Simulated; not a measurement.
The parent structure is AsP in the rock salt structure (space group Fm-3m, No. 225; a = 5.2097 Å; a hypothetical phase, not in the database extracts checked; relaxed with 0.1 eV smearing). Axes: x, y, z lie along the cube axes.

Level of theory: PBE (plane waves to 420 eV, PAW, no SOC).

Before the change:

The shortest interatomic distance is 2.605 Å and the band gap is zero.

Modification: uniaxial strain ε_xx = +5.54 %, all other strain components held at zero; symmetry holds the atoms on their ideal sites in the strained cell, so bonds can't pair into short and long ones.

**Question.** What does the calculation give for the stress after the change?

**Answer.** The stress (xx, yy, zz, yz, xz, xy; compression positive) is (-8.8, -1.3, -1.3, 0.0, 0.0, 0.0) GPa.

**Question.** How does this affect the band gap?

**Answer.** The band gap is still zero.

No phonon test of stability was made. All final runs are without spin polarisation.

The program is an electronic-structure code.
